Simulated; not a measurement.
# Parameter sweep on SrCu9Ge4 (I4/mcm, 28 atoms in the cell)

```
CELL_PARAMETERS angstrom
     -4.06452     4.06452     5.85089
      4.06452    -4.06452     5.85089
      4.06452     4.06452    -5.85089
ATOMIC_POSITIONS crystal
  Sr 0.25000 0.25000 0.00000
  Sr 0.75000 0.75000 0.00000
  Ge 0.94154 0.44154 0.14294
  Ge 0.44154 0.29860 0.50000
  Ge 0.29860 0.79860 0.85706
  Ge 0.79860 0.94154 0.50000
  Ge 0.55846 0.70140 0.50000
  Ge 0.05846 0.55846 0.85706
  Ge 0.20140 0.05846 0.50000
  Ge 0.70140 0.20140 0.14294
  Cu 0.50000 0.00000 0.50000
  Cu 0.00000 0.50000 0.50000
  Cu 0.79649 0.29649 0.73624
  Cu 0.29649 0.56025 0.50000
  Cu 0.56025 0.06025 0.26376
  Cu 0.06025 0.79649 0.50000
  Cu 0.70351 0.43975 0.50000
  Cu 0.20351 0.70351 0.26376
  Cu 0.93975 0.20351 0.50000
  Cu 0.43975 0.93975 0.73624
  Cu 0.06190 0.20340 0.26530
  Cu 0.20340 0.93810 0.14150
  Cu 0.93810 0.79660 0.73470
  Cu 0.79660 0.06190 0.85850
  Cu 0.43810 0.70340 0.14150
  Cu 0.29660 0.43810 0.73470
  Cu 0.56190 0.29660 0.85850
  Cu 0.70340 0.56190 0.26530
```

Base run A: LDA (PW92), default PAW files made with PBE, self-consistent single point.

Its settings: basis.ecutwfc = 420 eV; kpoints.mp_grid.grid = 3 3 3; hamiltonian.xc = lda; hamiltonian.pseudopotentials = {kind: paw} (the program's default PAW files); scf.occupations.method = fermi_dirac; scf.occupations.width = 0.05 eV.

The starting cell comes from a database of published, mostly measured structures (it also holds non-ambient and calculated ones), without a prior relaxation at this level. Its lattice was rescaled by a random factor within 2.5 % of one. Spin polarisation is off. The program's pressure includes its estimate of the finite-basis (Pulay) stress.

ΔF is the free energy per atom less that of run A. All runs share one coarse 3 × 3 × 3 k-mesh, so the differences between smearing schemes also hold k-point sampling error, not just the electronic entropy.

```
run  scf.occupations.method, scf.occupations.width  ΔF (meV/atom)  pressure (GPa)  largest force (eV/Å)  TS (meV/atom)
---  ---------------------------------------------  -------------  --------------  --------------------  -------------
A                             fermi_dirac, 0.05 eV           0.00           -1.67                 0.257            3.0
B                                gaussian, 0.05 eV           1.55           -1.73                 0.270            0.8
C                                 gaussian, 0.2 eV          -1.95           -1.63                 0.254            5.5
D                              fermi_dirac, 0.1 eV           -3.5           -1.61                 0.254            7.9
E                        methfessel_paxton, 0.1 eV           1.70           -1.72                 0.263            0.7
F                        methfessel_paxton, 0.2 eV           0.84           -1.67                 0.258            1.8
G                                    cold, 0.05 eV           1.85           -1.76                 0.281            0.3
H                                     cold, 0.1 eV           1.47           -1.71                 0.258            1.0
I                             tetrahedron, default          -0.14           -1.68                 0.265           none
```

Run G against A: The free energy goes up by 1.8 meV/atom, the pressure hardly changes (-1.67 to -1.76 GPa) and the largest force goes from 0.257 to 0.281 eV/Å.

Run B against A: The free energy goes up by 1.6 meV/atom, the pressure hardly changes (-1.67 to -1.73 GPa) and the largest force goes from 0.257 to 0.270 eV/Å.

Run D against A: The free energy goes down by 3.5 meV/atom, the pressure moves little (-1.67 to -1.61 GPa) and the largest force moves little (0.257 to 0.254 eV/Å).

Keys are those of the program.
